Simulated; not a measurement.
**Step by step: reaction energy**

Consider the reaction energy. Reaction: Sr (fcc) + 4 La(BC)3 (Pm-3n) → SrLa3(BC)12 (Pmmm) + La (P6₃/mmc). The sign is products less reactants.

SrLa3(BC)12 (Pmmm), 28 atoms in the cell; this is a structure built by hand that this text hasn't matched to a measured one. Conventional cell: a = 4.8983 Å, b = 4.8985 Å, c = 9.8065 Å, α = 90.00°, β = 90.00°, γ = 90.00°.

La(BC)3 (Pm-3n), 14 atoms in the cell; this is a structure built by hand that this text hasn't matched to a measured one. Conventional cell: a = 4.9081 Å, b = 4.9081 Å, c = 4.9081 Å, α = 90.00°, β = 90.00°, γ = 90.00°.

Method: PAW, neutral cells at 0 K with nuclei at rest, on structures from PBE. The program runs with its default PAW set. Larger cells are relaxed from a start prepared with the learned potential CHGNet, on a coarser mesh till forces fall under 0.03 eV/Å, which some starts already meet. A dispersion term (D3(BJ), or D4 for r2SCAN) was computed beside these levels and is taken off wherever the name lacks it. The runs are scalar-relativistic, without spin-orbit coupling.

Total energies of the cells in eV, at zero smearing width. They compare only within one column; the weights balance every element.

```csv
cell,atoms,weight,PBE
SrLa3(BC)12 (Pmmm),28,+4,-27178.47466
La (P6₃/mmc),4,+1,-25000.38286
Sr (fcc),1,−4,-3544.22153
La(BC)3 (Pm-3n),14,−8,-14942.58134
```

PBE: 4 × (-27178.47466) + (-25000.38286) − 4 × (-3544.22153) − 8 × (-14942.58134) = 3.255 eV; dividing by 4 gives 0.81 eV.

What follows from the PBE value: Per mole of the reaction as written, 0.814 eV × 96.485 = 78.5 kJ.
